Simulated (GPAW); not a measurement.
Input and output of a self-consistent single point for W2C (P-3m1, 3 atoms in the cell) (GPAW).

Computed with LDA (Perdew-Wang 92), GPAW PAW datasets LDA (gpaw-data 1.0.1) (plane waves; GPAW).

```
CELL_PARAMETERS angstrom
      3.09829     0.00000     0.00000
     -1.54915     2.68320     0.00000
      0.00000     0.00000     4.72147
ATOMIC_POSITIONS crystal
  W  0.33333 0.66667 0.74633
  W  0.66667 0.33333 0.25367
  C  0.00000 0.00000 0.00000
```

Reference input (self-consistent single point, DFT PBE, plane waves, GPAW PAW datasets PBE (gpaw-data 1.0.1)): mode = pw; ecut = 950 eV; xc = PBE; kpts = 12 12 7; mesh shift (steps) = 0 0 0; occupations.name = fermi-dirac; occupations.width = 0.1 eV; nbands = -11; convergence.density = 1e-05 e/electron; symmetry.symmorphic = false; symmetry.tolerance = 0.0005; maxiter = 120. This run's input differs from it in these lines:

```diff
@@ -14,3 +14,3 @@
 calc = GPAW(mode={'name': 'pw', 'ecut': 950},
-            xc='PBE',
+            xc='LDA',
             kpts={'size': (12, 12, 7), 'gamma': True},
```

Its files differ too (potentials: GPAW PAW datasets LDA (gpaw-data 1.0.1)).

Log, with long lists cut:

```
     iter     time        total  log10-change:
                         energy   eigst   dens
iter:   1 --:--:--   -37.555117
iter:   2 --:--:--   -36.994092   -1.64  -1.12
iter:   3 --:--:--   -35.754114   -1.39  -1.18
iter:   4 --:--:--   -35.699771   -2.71  -1.51
iter:   5 --:--:--   -35.690880   -1.99  -1.61
iter:   6 --:--:--   -35.673958   -2.83  -1.98
iter:   7 --:--:--   -35.671510   -3.56  -2.35
iter:   8 --:--:--   -35.671591c  -5.41  -2.83
iter:   9 --:--:--   -35.670533c  -4.04  -2.89
iter:  10 --:--:--   -35.670526c  -5.48  -3.50
iter:  11 --:--:--   -35.670525c  -7.26  -3.70
iter:  12 --:--:--   -35.670531c  -7.08  -3.73
iter:  13 --:--:--   -35.670530c  -6.52  -3.84
iter:  14 --:--:--   -35.670523c  -6.41  -3.93
iter:  15 --:--:--   -35.670522c  -8.09c -4.31
iter:  16 --:--:--   -35.670521c  -7.57c -4.37
iter:  17 --:--:--   -35.670520c  -7.28  -4.47
iter:  18 --:--:--   -35.670521c  -7.36  -4.59
iter:  19 --:--:--   -35.670521c  -8.54c -4.53
iter:  20 --:--:--   -35.670521c  -7.45c -4.52
iter:  21 --:--:--   -35.670521c  -9.69c -5.30c
Converged after 21 iterations.

Dipole moment: (-0.000000, 0.000000, 0.000000) |e|*Ang

Energy contributions relative to reference atoms: (reference = -878051.014965)

Kinetic:         +1.864554
Potential:       -7.278874
External:        +0.000000
XC:             -30.112721
Entropy (-ST):   -0.050778
Local:           -0.118092
SIC:             +0.000000
--------------------------
Free energy:    -35.695910
Extrapolated:   -35.670521

Showing only first 2 kpts
 Kpt  Band  Eigenvalues  Occupancy
  0    14     12.34996    2.00000
  0    15     12.34997    2.00000
  0    16     12.62513    1.99994
  0    17     12.62518    1.99994

  1    14     12.12709    2.00000
  1    15     12.12709    2.00000
  1    16     12.86404    1.99938
  1    17     12.86408    1.99938

Fermi level: 13.67190

No gap
No difference between direct/indirect transitions
Energy (eV): -35.670521

Forces in eV/Ang:
  0 W    -0.00000   -0.00000    0.66177
  1 W     0.00000    0.00000   -0.66177
  2 C    -0.00000   -0.00000    0.00000

Stress tensor:
     0.151758     0.000000     0.000000
     0.000000     0.151758     0.000000
     0.000000     0.000000     0.154926
Stress (GPa, Voigt): [24.3143 24.3143 24.8219  0.      0.      0.    ]
```

The run converged in 21 iterations. GPAW prints stress with tension positive. Against the reference run the largest force goes from 0.269 to 0.662 eV/Å.

The starting cell comes from a database of computed structures (which also holds hypothetical and non-ambient phases and stackings), without a prior relaxation at this level. Its lattice was rescaled by a random factor within 2.5 % of one. Spin polarisation is off.

Cost on one core of a shared machine: roughly 8 min.
